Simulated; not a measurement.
Response to strain in AlRu

Consider AlRu in the CsCl type structure (space group Pm-3m, No. 221; a = 2.9770 Å; relaxed with 0.1 eV smearing). Axes: x, y, z lie along the cube axes.

Strains are applied to the cell and any free atomic positions relax; under biaxial strain the out-of-plane vector relaxes too.

Method: PBEsol, PAW, 420 eV (scalar-relativistic without spin-orbit coupling).

Candidates:
(a) biaxial strain −2.08 %, plane normal [111], relaxed out of plane
(b) biaxial strain −1.25 %, plane normal [111], relaxed out of plane
(c) biaxial strain +1.25 %, plane normal [111], relaxed out of plane
(d) biaxial strain +1.67 %, plane normal [111], relaxed out of plane
(e) biaxial strain +2.08 %, plane normal [111], relaxed out of plane

Q: Order them by out-of-plane strain, highest first.

A: (a) biaxial strain −2.08 %, plane normal [111], relaxed out of plane (+1.49 %), (b) biaxial strain −1.25 %, plane normal [111], relaxed out of plane (+0.86 %), (c) biaxial strain +1.25 %, plane normal [111], relaxed out of plane (-0.75 %), (d) biaxial strain +1.67 %, plane normal [111], relaxed out of plane (-0.98 %), (e) biaxial strain +2.08 %, plane normal [111], relaxed out of plane (-1.19 %)

Stability against distortions was not tested. The final runs are not spin-polarised.
